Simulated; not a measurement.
Rock-salt YAs, treated with PBE-D3(BJ) (PAW).

Settings: plane-wave cutoff 520 eV, scalar-relativistic PAW data made under PBE.

Computed at the level's own relaxed cell.

Question: Predict the lattice parameter a.

Answer: 
lattice parameter a: 5.756 Å

Static lattice: no zero-point or thermal effects.

Cost on a shared machine: about 27 core-seconds (a rough figure).

The program is an electronic-structure code.
